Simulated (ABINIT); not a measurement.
Worked example: band-structure calculation of InSe (P6_3/mmc, 8 atoms in the cell) in ABINIT.

Method: PBE, PAW (JTH v2.0 PBE PAW) (plane waves; ABINIT).

This input was run:

```
# InSe, JTH v2.0 PBE PAW
pp_dirpath "./"
pseudos "In.GGA_PBE-JTH.xml, Se.GGA_PBE-JTH.xml"
acell 3*1.0 Angstrom
rprim
         4.0134378473    0.0000000354    0.0000000000
        -2.0067189543    3.4757391145    0.0000000000
         0.0000000000    0.0000000000   17.3064410000
natom 8
ntypat 2
znucl 49 34
typat 1 1 1 1 2 2 2 2
xcart
        -0.0000000387    4.3787966937   10.8022744452
         3.7921491555    2.1893983804   21.9021592368
         3.7921491555    2.1893983804   27.1544912862
        -0.0000000387    4.3787966937    5.5499423958
        -0.0000000387    4.3787966937   19.5350123269
         3.7921491555    2.1893983804   13.1694213551
         3.7921491555    2.1893983804    3.1827954859
        -0.0000000387    4.3787966937   29.5216381961
ecut 40 Ry
pawecutdg 80 Ry
pawxcdev 0
occopt 3
tsmear 0.05 eV
nband 48
kptopt 1
ngkpt 5 5 1
nshiftk 1
shiftk 0 0 0
nstep 50
tolvrs1 1.0e-10
ndtset 2
prtden1 1
getden2 1
iscf2 -2
kptopt2 -7
ndivsm2 4
kptbounds2
       0.00000000  0.00000000  0.00000000  # G
       0.50000000  0.00000000  0.00000000  # M
       0.33333333  0.33333333  0.00000000  # K
       0.00000000  0.00000000  0.00000000  # G
       0.00000000  0.00000000  0.50000000  # A
       0.50000000  0.00000000  0.50000000  # L
       0.33333333  0.33333333  0.50000000  # H
       0.00000000  0.00000000  0.50000000  # A
nband2 52
nbdbuf2 2
tolwfr2 1.0e-12
prtwf 0
enunit 2
```

Log, with long lists cut:

```
--- !BeginCycle
solver: {iscf: 17, nstep: 50, nline: 4, wfoptalg: 10, }
tolerances: {tolvrs: 1.00E-10, }
...

     iter   Etot(hartree)      deltaE(h)  residm     nres2
 ETOT  1  -270.29452129569    -2.703E+02 1.604E-01 8.583E+00
 ETOT  2  -270.61837729984    -3.239E-01 2.995E-02 2.907E+00
 ETOT  3  -270.61553187362     2.845E-03 2.963E-03 6.635E-01
 ETOT  4  -270.61507975571     4.521E-04 2.471E-03 2.519E-02
 ETOT  5  -270.61525545082    -1.757E-04 4.738E-04 1.825E-03
   [... 4 lines left out ...]
 ETOT 10  -270.61529752297    -8.805E-09 8.648E-05 2.957E-08
 ETOT 11  -270.61529752355    -5.775E-10 1.340E-04 1.484E-09
 ETOT 12  -270.61529752358    -2.927E-11 9.459E-05 2.043E-10
 ETOT 13  -270.61529752358    -4.320E-12 1.412E-04 3.370E-11
 At SCF step   13       nres2   =  3.37E-11 < tolvrs=  1.00E-10 =>converged.

 Cartesian components of stress tensor (hartree/bohr^3)
  sigma(1 1)= -8.33165634E-05  sigma(3 2)=  0.00000000E+00
  sigma(2 2)= -8.33165631E-05  sigma(3 1)=  0.00000000E+00
  sigma(3 3)= -7.46737754E-05  sigma(2 1)= -1.34987550E-14

 ----iterations are completed or convergence reached----

   [... lines left out ...]
 Fermi (or HOMO) energy (hartree) =   0.07874   Average Vxc (hartree)=  -0.32490
 Fermi (or HOMO) energy (eV) =   2.14260   Average Vxc (eV)=  -8.84086
total_energy        : -2.70615299359406E+02
-Cartesian components of stress tensor (GPa)         [Pressure=  2.3665E+00 GPa]
 Unit cell volume ucvol=  1.6291763E+03 bohr^3
   [... lines left out ...]
   [... 13 lines left out ...]
 Non-SCF case, kpt   86 (  0.39394  0.21212  0.50000), residuals and eigenvalues=
  5.87E-13  7.77E-13  1.49E-13  7.78E-13  2.29E-13  4.08E-13  5.93E-13  6.31E-13
  2.74E-13  7.80E-13  2.89E-13  8.21E-13  2.58E-13  6.23E-13  4.08E-13  5.93E-13
  1.75E-13  4.32E-13  3.26E-13  4.83E-13  2.52E-13  5.26E-13  4.44E-13  6.79E-13
   [... 13 lines left out ...]
 Non-SCF case, kpt   87 (  0.37879  0.24242  0.50000), residuals and eigenvalues=
  3.50E-13  7.88E-13  6.71E-13  7.97E-13  1.93E-13  4.95E-13  1.66E-13  1.88E-13
  1.73E-13  2.27E-13  5.18E-13  8.68E-13  5.98E-13  6.55E-13  2.02E-13  6.89E-13
  4.75E-13  4.06E-13  5.83E-13  8.17E-13  4.50E-13  5.14E-13  4.33E-13  6.66E-13
   [... 12 lines left out ...]
[... 56302 characters left out ...]

 Eigenvalues (   eV  ) for nkpt= 113  k points:

 Calculation completed.
```

The run ended unconverged in one of its stages. 

The starting cell comes from a database of computed structures (which also holds hypothetical and non-ambient phases and stackings), without a prior relaxation at this level. Its lattice was rescaled by a random factor within 2.5 % of one.
